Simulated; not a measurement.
Formation energy of the localised charge states of Al vacancy + Si on the Al site in wurtzite AlN (start: the Al site; Al 3.13 Å away; 96-site cell, 2×2×2 shifted sampling) against the Fermi level, N-rich (Δμ(Al) = -2.74 eV, Δμ(Si) = -2.47 eV, bounded by beta Si3N4; only phases computed here count, gases as isolated molecules at 0 K). All values below come from PBE, PAW (plane waves to 420 eV).

Charges with a result: 0, −1, −2. Others weren't obtained, and one of them could lie lower, also by skipping a charge.

Details: 96-site cell; 2×2×2 shifted k-points; host gap 4.03 eV; charged states image-corrected; corrections reach 1.1 eV, so highly charged states may be off by several tenths; flagged in the runs: a host whose relaxation on this sampling wasn't shown to rest.

```csv
E_F − E_VBM (eV),q = 0,q = −1,q = −2
0.00,4.98,6.12,8.01
0.50,4.98,5.61,7.00
1.01,4.98,5.11,5.99
1.51,4.98,4.61,4.98
2.02,4.98,4.10,3.97
2.52,4.98,3.60,2.97
3.03,4.98,3.09,1.96
3.53,4.98,2.59,0.95
4.03,4.98,2.09,-0.06
```

Crossings of the lowest lines: (0/−1) at 1.14 eV; (−1/−2) at 1.89 eV.
